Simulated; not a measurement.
Base system: HgSe in the zinc blende structure (space group F-43m, No. 216; a = 6.183 Å).

All numbers come from r2SCAN, PAW, 500 eV (spin-orbit coupling left out).

Before the change:

| Item | Result |
|---|---|
| Pressure | 0.0 GPa |

The change: the cell is scaled by 1.0247 in all directions; the atoms relax in the strained cell.

### Question
What happens to the pressure and energy relative to the base?

### Answer
The pressure goes from zero to -3.1 GPa; the energy increases by 23 meV/atom.

Whether these cells are dynamically stable was not tested. The final runs are not spin-polarised.
